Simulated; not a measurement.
zinc-blende CuI (1 1 0) on diamond (1 1 0) (film strained to the substrate, started from cuts of the bulks and a machine-learned relaxation; metallic at this level, with no gap by band count; slabs C72 and Cu6I6, which can lie off the formulas)

A periodic stack without vacuum, zinc-blende CuI (1 1 0) on diamond (1 1 0) (film strained to the substrate, started from cuts of the bulks and a machine-learned relaxation; metallic at this level, with no gap by band count; slabs C72 and Cu6I6, which can lie off the formulas): substrate slab C72, film Cu6I6, surface cells [[-1, 2], [-1, -1]] and [[1, 0], [0, 1]], film strained by +1.7 and +1.7 %, outermost planes C/C and CuI/CuI as cut, which need not be the usual terminations and can put a slab off its formula.

The start was prepared with a machine-learned potential, and the result is one local minimum, with the in-plane cell held and forces under 0.04 eV/Å; the film can end far from its bulk form.

All values below come from PBE (plane waves to 420 eV, PAW). No spin–orbit coupling; PBE gaps are too small against experiment. Its k-point mesh 4×5×1, Fermi–Dirac width 0.05 eV.

interface area: 27.1 Å²
period: 29.30 Å
heights between the nearest atoms of the two slabs at the two interfaces: 1.40 and 1.89 Å
C–Cu contacts across the interfaces within 1.22 times the sum of covalent radii: 5, mean 2.15 Å
C–I contacts across the interfaces within 1.22 times the sum of covalent radii: 1, mean 2.27 Å
spin-polarised check at this geometry: keeps a moment, energy -0.01 eV

```yaml
crystal:
  lattice:
    - [6.18108, -0.00204, -0.24976]
    - [-0.00163, 4.37358, -0.07599]
    - [0.04620, -2.07806, 29.36533]
  atoms:
    - { symbol: C, position: [0.83054, 0.56832, 0.08627] }
    - { symbol: C, position: [0.16444, 0.23605, 0.08647] }
    - { symbol: C, position: [0.49806, 0.90282, 0.08655] }
    - { symbol: C, position: [0.92036, 0.24705, 0.08647] }
    - { symbol: C, position: [0.25430, 0.91462, 0.08631] }
    - { symbol: C, position: [0.58694, 0.58073, 0.08655] }
    - { symbol: C, position: [0.15126, 0.69974, 0.04992] }
    - { symbol: C, position: [0.48582, 0.37087, 0.04900] }
    - { symbol: C, position: [0.81993, 0.03289, 0.05000] }
    - { symbol: C, position: [0.25138, 0.40694, 0.04994] }
    - { symbol: C, position: [0.58508, 0.06790, 0.04884] }
    - { symbol: C, position: [0.92022, 0.74031, 0.04987] }
    - { symbol: C, position: [0.51637, 0.95934, 0.17340] }
    - { symbol: C, position: [0.84967, 0.62584, 0.17344] }
    - { symbol: C, position: [0.18305, 0.29271, 0.17346] }
    - { symbol: C, position: [0.59993, 0.62633, 0.17340] }
    - { symbol: C, position: [0.93328, 0.29303, 0.17348] }
    - { symbol: C, position: [0.26664, 0.95987, 0.17345] }
    - { symbol: C, position: [0.84187, 0.10013, 0.13054] }
    - { symbol: C, position: [0.17517, 0.76707, 0.13050] }
    - { symbol: C, position: [0.50853, 0.43373, 0.13036] }
    - { symbol: C, position: [0.92567, 0.76805, 0.13050] }
    - { symbol: C, position: [0.25894, 0.43499, 0.13053] }
    - { symbol: C, position: [0.59223, 0.10125, 0.13037] }
    - { symbol: C, position: [0.19862, 0.34359, 0.25968] }
    - { symbol: C, position: [0.53194, 0.01023, 0.25968] }
    - { symbol: C, position: [0.86528, 0.67688, 0.25973] }
    - { symbol: C, position: [0.28196, 0.01029, 0.25970] }
    - { symbol: C, position: [0.61530, 0.67691, 0.25969] }
    - { symbol: C, position: [0.94863, 0.34358, 0.25973] }
    - { symbol: C, position: [0.52422, 0.48486, 0.21656] }
    - { symbol: C, position: [0.85754, 0.15147, 0.21662] }
    - { symbol: C, position: [0.19087, 0.81820, 0.21660] }
    - { symbol: C, position: [0.60758, 0.15160, 0.21658] }
    - { symbol: C, position: [0.94094, 0.81830, 0.21663] }
    - { symbol: C, position: [0.27426, 0.48502, 0.21661] }
    - { symbol: C, position: [0.88070, 0.72749, 0.34603] }
    - { symbol: C, position: [0.21403, 0.39424, 0.34586] }
    - { symbol: C, position: [0.54734, 0.06094, 0.34593] }
    - { symbol: C, position: [0.96411, 0.39423, 0.34596] }
    - { symbol: C, position: [0.29739, 0.06103, 0.34590] }
    - { symbol: C, position: [0.63070, 0.72762, 0.34592] }
    - { symbol: C, position: [0.20632, 0.86890, 0.30281] }
    - { symbol: C, position: [0.53970, 0.53562, 0.30278] }
    - { symbol: C, position: [0.87298, 0.20222, 0.30284] }
    - { symbol: C, position: [0.28967, 0.53560, 0.30278] }
    - { symbol: C, position: [0.62299, 0.20230, 0.30282] }
    - { symbol: C, position: [0.95636, 0.86895, 0.30289] }
    - { symbol: C, position: [0.56264, 0.11185, 0.43222] }
    - { symbol: C, position: [0.89551, 0.77738, 0.43241] }
    - { symbol: C, position: [0.22972, 0.44500, 0.43200] }
    - { symbol: C, position: [0.64633, 0.77875, 0.43212] }
    - { symbol: C, position: [0.98015, 0.44469, 0.43208] }
    - { symbol: C, position: [0.31264, 0.11227, 0.43202] }
    - { symbol: C, position: [0.88832, 0.25259, 0.38914] }
    - { symbol: C, position: [0.22164, 0.91938, 0.38903] }
    - { symbol: C, position: [0.55517, 0.58647, 0.38897] }
    - { symbol: C, position: [0.97192, 0.91966, 0.38925] }
    - { symbol: C, position: [0.30527, 0.58641, 0.38891] }
    - { symbol: C, position: [0.63839, 0.25338, 0.38909] }
    - { symbol: C, position: [0.24127, 0.48259, 0.51517] }
    - { symbol: C, position: [0.56609, 0.14899, 0.51566] }
    - { symbol: C, position: [0.90451, 0.81381, 0.51769] }
    - { symbol: C, position: [0.33552, 0.17660, 0.51315] }
    - { symbol: C, position: [0.65787, 0.83145, 0.51870] }
    - { symbol: C, position: [0.00979, 0.50700, 0.51388] }
    - { symbol: C, position: [0.57149, 0.63827, 0.47527] }
    - { symbol: C, position: [0.90238, 0.29993, 0.47642] }
    - { symbol: C, position: [0.23350, 0.96373, 0.47584] }
    - { symbol: C, position: [0.65575, 0.30836, 0.47609] }
    - { symbol: C, position: [0.98637, 0.97053, 0.47618] }
    - { symbol: C, position: [0.32406, 0.64277, 0.47517] }
    - { symbol: Cu, position: [0.72689, 0.91709, 0.63852] }
    - { symbol: Cu, position: [0.52460, 0.59355, 0.56635] }
    - { symbol: Cu, position: [0.75385, 0.05046, 0.79277] }
    - { symbol: Cu, position: [0.22435, 0.50493, 0.72298] }
    - { symbol: Cu, position: [0.51598, 0.17952, 0.98446] }
    - { symbol: Cu, position: [0.24721, 0.59685, 0.86189] }
    - { symbol: I, position: [0.02773, 0.04279, 0.58599] }
    - { symbol: I, position: [0.49039, 0.44135, 0.64917] }
    - { symbol: I, position: [0.98987, 0.99875, 0.71780] }
    - { symbol: I, position: [0.50854, 0.54854, 0.79088] }
    - { symbol: I, position: [0.01826, 0.09753, 0.86331] }
    - { symbol: I, position: [0.51846, 0.65047, 0.93454] }
```
